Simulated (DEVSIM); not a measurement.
abrupt GaP p-n junction

Device: abrupt GaP p-n junction, at 300 K.

```tsv
layer (left to right)	material	thickness (μm)	Nd (cm⁻³)	Na (cm⁻³)	τn (s)	τp (s)
1	GaP	0.110	-	1.2e17	2.2e-7	2.2e-7
2	GaP	1.60	4.2e14	-	2.2e-7	6.6e-9
```

Left contact: ohmic. Right contact: ohmic. Voltage is applied to the left contact. Recombination: SRH at mid-gap, radiative, Auger. Mobility is constant in doping.

This is a model device: material constants are rounded textbook-type values typed into the input, and sizes, dopings and lifetimes were drawn at random. Values at 300 K.

| parameter | GaP |
|---|---|
| gap (eV) | 2.26 |
| affinity (eV) | 3.8 |
| permittivity | 11.1 |
| Nc (cm⁻³) | 1.8e19 |
| Nv (cm⁻³) | 1.9e19 |
| μn (cm²/Vs) | 250 |
| μp (cm²/Vs) | 150 |
| B (cm³/s) | 1e-13 |
| Cn (cm⁶/s) | 1e-30 |
| Cp (cm⁶/s) | 1e-30 |

Simulated with DEVSIM: 1D drift-diffusion, Boltzmann statistics, complete ionisation; no tunnelling, impact ionisation, image-force lowering or self-heating.

```json
{
 "potential_step_across_the_device_at_zero_bias": "1.853 V",
 "largest_field_in_the_device_at_zero_bias": "24000 V/cm",
 "Dark forward voltage at 1 A/cm²": "1.691 V",
 "Dark forward voltage at 100 A/cm²": "1.914 V"
}
```

Dark forward current:

(V (V), J (A/cm²)): (0.50, 5.7e-13); (0.80, 2.3e-10); (0.90, 1.7e-9); (1.05, 3.7e-8); (1.20, 8.3e-7); (1.35, 2.5e-5); (1.45, 0.00039); (1.60, 0.051); (1.75, 5.3); (1.90, 88); (2.00, 200); (2.15, 330); (2.30, 440); (2.45, 530); (2.55, 590); (2.70, 670); (2.85, 750); (3.00, 830); (3.10, 880); (3.25, 950)
